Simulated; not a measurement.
Convergence test for SnS (Cmcm, 4 atoms in the cell)

```
CELL_PARAMETERS angstrom
      2.02579    -5.84209     0.00000
      2.02579     5.84209     0.00000
      0.00000     0.00000     4.05146
ATOMIC_POSITIONS crystal
  Sn 0.87178 0.12822 0.75000
  Sn 0.12822 0.87178 0.25000
  S  0.65387 0.34613 0.75000
  S  0.34613 0.65387 0.25000
```

Computed with PBE0, default PAW files made with PBE (plane waves).

The starting cell comes from a database of computed structures (which also holds hypothetical and non-ambient phases and stackings), without a prior relaxation at this level. Its lattice was rescaled by a random factor within 2.5 % of one. The program's pressure includes its estimate of the finite-basis (Pulay) stress. The gaps are read on the shifted meshes, which can miss the band edges: they swing between 1.553 and 2.349 eV and are not converged in the mesh.

Held fixed: basis.ecutwfc = 420 eV; kpoints.mp_grid.shift = 0.5 0.5 0.5; hamiltonian.xc = pbe0; hamiltonian.pseudopotentials = {kind: paw} (the program's default PAW files); scf.occupations.method = gaussian; scf.occupations.width = 0.01 eV.

The k-point mesh (kpoints.mp_grid.grid) was refined from run 1 to run 5, over 3 3 3, 4 4 4, 5 5 4, 5 5 5 and 6 6 6; energies are per atom, relative to the last run.

| run | ΔF (meV/atom) | pressure (GPa) | largest force (eV/Å) | gap on the mesh (eV) | k-points | iterations |
|---|---|---|---|---|---|---|
| 1 | -6.6 | 1.26 | 0.159 | 2.349 | 8 | 19 |
| 2 | 1.55 | 1.40 | 0.182 | 2.114 | 12 | 19 |
| 3 | 1.91 | 1.43 | 0.188 | 1.782 | 18 | 19 |
| 4 | -0.75 | 1.44 | 0.151 | 1.553 | 27 | 20 |
| 5 | 0.00 | 1.41 | 0.159 | 2.164 | 36 | 19 |

Keys are those of the program.
